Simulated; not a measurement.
**By hand: energy of the reaction between neutral defects in Si (diamond, Fd-3m)**

We look at the energy of the reaction between neutral defects in Si (diamond, Fd-3m). Reaction: cell C + 216 Si (diamond) → cell A + cell B. The sign is products less reactants.

A: a supercell of 216 sites of Si (diamond, Fd-3m) with one empty Si site amid 4 Si; two times Si off the lattice sites (4 Si at 2.35–2.49 Å); the closest two of these centres are 1.4 Å apart, the farthest 2.4 Å; spin state with PBE: run without spin.

B: a supercell of 216 sites of Si (diamond, Fd-3m) with P on a Si site (4 Si at 2.37 Å); an odd number of electrons; spin state with PBE: no moments.

C: a supercell of 216 sites of Si (diamond, Fd-3m) with P off the lattice sites (2 Si at 2.19 Å); an odd number of electrons; spin state with PBE: net moment 1.0 μB a cell.

Setting: static, neutral cells (PAW) whose structures rest at the PBE level. The program runs with its default PAW set. Other levels take these structures. The lattices are those relaxed with PBE, so at other levels the solids can be strained, which adds to the spread. Larger cells are relaxed from a start prepared with the learned potential CHGNet till forces fall under 0.03 eV/Å, which some starts already meet. A dispersion term (D3(BJ), or D4 for r2SCAN) was computed beside these levels and is taken off wherever the name lacks it. The PAW files were made for PBE and serve at the other functionals too. Space groups of crystals are read within 0.01 Å. Spin states are those reached from the starting moments, not proven ground states. Cell A has symmetry Cmm2 within 0.02 Å and got no random move, so less symmetric positions, which may lie lower, weren't tried. Cell C has symmetry Cm within 0.02 Å and got no random move, so less symmetric positions, which may lie lower, weren't tried.

Total energies of the cells in eV, at zero smearing width. They compare only within one column; the weights balance every element.

```
cell                 atoms  weight            PBE      r2SCAN+D4
-------------------  -----  ------  -------------  -------------
A: Si:2 Si_i + V_Si    217      +1  -137964.40266  -138695.99065
B: Si:P_Si             216      +1  -137451.49321  -138180.32825
C: Si:P_i              217      −1  -138084.79062  -138816.92909
Si (diamond)           216      −1  -137331.84105  -138060.51644
```

PBE: (-137964.40266) + (-137451.49321) − (-138084.79062) − (-137331.84105) = 0.736 eV.

r2SCAN+D4: (-138695.99065) + (-138180.32825) − (-138816.92909) − (-138060.51644) = 1.127 eV.

What follows from the PBE value: Per mole of the reaction as written, 0.736 eV × 96.485 = 71.0 kJ.
